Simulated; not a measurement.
SnF4 (I4/mmm, No. 139)

These are G0W0@PBEsol (unnamed code hard PAW, contour deformation, complete-basis limit) values and carry that method's errors.

Settings: largest k mesh 8×8×8 (not extrapolated in the mesh).

Cell: measured lattice: a = 4.0500 Å, b = 4.0500 Å, c = 7.9300 Å, α = 90.00°, β = 90.00°, γ = 90.00°.

```
Property                                      Result
-------------------------------------------  -------
band gap                                     7.01 eV
smallest direct gap on the k points sampled  7.21 eV
```

Note: filled d or f shells below the valence bands can shift G0W0 gaps through exchange with them, which wasn't tested here; a quasiparticle level at a band edge is in doubt; cell and atoms aren't relaxed at this level; the gap holds a correction of +0.32 eV to the complete basis.

Spin–orbit coupling is not included.

The computed numbers hold no vibrational or temperature effects.

It cost around 10 core-hours (rough) of CPU time.
